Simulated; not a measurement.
Here is the system:

```yaml
crystal:
  lattice:
    - [4.81522, 0.00000, 0.00000]
    - [0.00000, 4.81522, 0.00000]
    - [0.00000, 0.00000, 4.36058]
  atoms:
    - { symbol: Fe, position: [0.17080, 0.67723, 0.25246] }
    - { symbol: Fe, position: [0.67723, 0.17080, 0.74754] }
    - { symbol: Fe, position: [0.32277, 0.82920, 0.74754] }
    - { symbol: Fe, position: [0.82920, 0.32277, 0.25246] }
    - { symbol: Fe, position: [0.32277, 0.17080, 0.25246] }
    - { symbol: Fe, position: [0.82920, 0.67723, 0.74754] }
    - { symbol: Fe, position: [0.17080, 0.32277, 0.74754] }
    - { symbol: Fe, position: [0.67723, 0.82920, 0.25246] }
    - { symbol: C, position: [0.00000, 0.00000, 0.50000] }
    - { symbol: B, position: [0.50000, 0.50000, 0.00000] }
    - { symbol: C, position: [0.00000, 0.00000, 0.00000] }
    - { symbol: C, position: [0.50000, 0.50000, 0.50000] }
```

Spin-polarised, with starting moments of sign Fe+ Fe+ Fe+ Fe+ Fe+ Fe+ Fe+ Fe+ C0 B0 C0 C0.

Computed with PBEsol (PAW, no spin-orbit coupling). k-mesh 10×10×11 (Γ-centred); smearing 0.05 eV (Fermi–Dirac).

Problem. Predict the largest site moment and band gap.

Solution. The largest site moment is 1.61 μB and the band gap comes out as zero.

Other magnetic orders, which the real material may have, were not ruled out. Each cell is one ordered arrangement of few atoms, which overstates ordering effects compared with a random alloy. Stability against distortions was not tested. The cell was made from Fe2B by this change: x(C) = 0.75, 12 atoms, P422.
